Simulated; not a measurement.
Band offset of BaTiO3/SrSnO3 (001) on BaTiO3 by the potential line-up, from a (001) superlattice of 4 unit cells of BaTiO3 and 4 of SrSnO3 (both in the cubic perovskite type), in-plane lattice that of BaTiO3; the last plane of SrSnO3 is replaced by that of BaTiO3, so both interfaces are alike; the cell holds Ba4O24Ti5Sr4Sn3 (BaTiO3 and SrSnO3 held in this type, which need not be the stable form; untilted and non-polar, as the cell's symmetry holds it, where a distortion can lie lower). Offsets are the edge of SrSnO3 less that of BaTiO3.

Values marked by level come from PBE (plane waves to 420 eV, PAW); HSE06 (plane waves to 420 eV, PAW). Geometries and values that name no level are of the first. Spin–orbit coupling is left out; the runs are not spin-polarised. Its k-point mesh 6×6×1, Fermi–Dirac width 0.01 eV. HSE06 ran on meshes of its own (5×5×5); its edges and gaps are taken over the mesh and over extra points off it, mostly where PBE has its edges.

| quantity (eV) | BaTiO3 | SrSnO3 |
|---|---|---|
| valence edge over the bulk's mean potential (HSE06) | 3.544 | 3.153 |
| conduction edge over the same (HSE06) | 6.709 | 6.242 |

In the superlattice the mean electrostatic potential energy in SrSnO3 lies +0.107 eV against that in BaTiO3 (PBE).

Q: Work out the offsets.

A: Valence: 3.153 − (3.544) + (+0.107) = -0.28 eV. Conduction: 6.242 − (6.709) + (+0.107) = -0.36 eV.
